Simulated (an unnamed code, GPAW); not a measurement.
An unnamed-code input for a self-consistent single point of LiAu₃ (I4/mmm, 4 atoms in the cell) (DFT, PBEsol, plane waves, PAW files made with PBE):

Unnamed-code input:
```yaml
# LiAu3
crystal:
  lattice:
    - [-1.98438500, 1.98438500, 4.17387000]
    - [1.98438500, -1.98438500, 4.17387000]
    - [1.98438500, 1.98438500, -4.17387000]
  atoms:
    - { symbol: Li, position: [0.00000000, 0.00000000, 0.00000000] }
    - { symbol: Au, position: [0.75000000, 0.25000000, 0.50000000] }
    - { symbol: Au, position: [0.25000000, 0.75000000, 0.50000000] }
    - { symbol: Au, position: [0.50000000, 0.50000000, 0.00000000] }
kpoints:
  mp_grid: { grid: [10, 10, 10] }
hamiltonian:
  xc: pbesol
  pseudopotentials: { paw: { folder: ./paw }, kind: paw }
scf:
  occupations: { method: fermi_dirac, width: 0.1 eV }
output:
  forces: true
  eigenvalues: true
  stress: true
```

Task: Translate this input to GPAW.

Result: One input that does it (others would too):

```python
from ase import Atoms
from ase.units import GPa
from gpaw import GPAW

atoms = Atoms(['Li', 'Au', 'Au', 'Au'],
              cell=[[-1.984385, 1.984385, 4.173870],
                    [1.984385, -1.984385, 4.173870],
                    [1.984385, 1.984385, -4.173870]],
              scaled_positions=[[0.000000, 0.000000, 0.000000],
                                [0.750000, 0.250000, 0.500000],
                                [0.250000, 0.750000, 0.500000],
                                [0.500000, 0.500000, 0.000000]],
              pbc=True)

calc = GPAW(mode={'name': 'pw', 'ecut': 550},
            xc='PBEsol',
            kpts={'size': (10, 10, 10), 'gamma': True},
            occupations={'name': 'fermi-dirac', 'width': 0.1},
            nbands=-8,
            convergence={'density': 1e-05, 'energy': 1e-05},
            symmetry={'symmorphic': False, 'tolerance': 0.0005},
            maxiter=120,
            txt='-')

atoms.calc = calc

energy = atoms.get_potential_energy()
print('Energy (eV):', round(energy, 6))
forces = atoms.get_forces()
print('Forces (eV/Ang):')
print(forces.round(5))
stress = atoms.get_stress()
print('Stress (GPa, Voigt):', (stress / GPa).round(4))
```

Basis, cutoffs, solver keys and any potentials are the target program's own. This input uses DFT PBEsol, plane waves, GPAW PAW datasets PBEsol (made by gpaw-setup). Both were run: pressure -3.36 GPa in the unnamed code and -1.55 in GPAW. The unnamed code's pressure is the one without its finite-basis correction.

On the unnamed code: the starting cell comes from a database of computed structures (which also holds hypothetical and non-ambient phases and stackings), without a prior relaxation at this level. With a pressure of about -3 GPa the cell is away from its equilibrium volume at this level.

On GPAW: the starting cell comes from a database of computed structures (which also holds hypothetical and non-ambient phases and stackings), without a prior relaxation at this level.
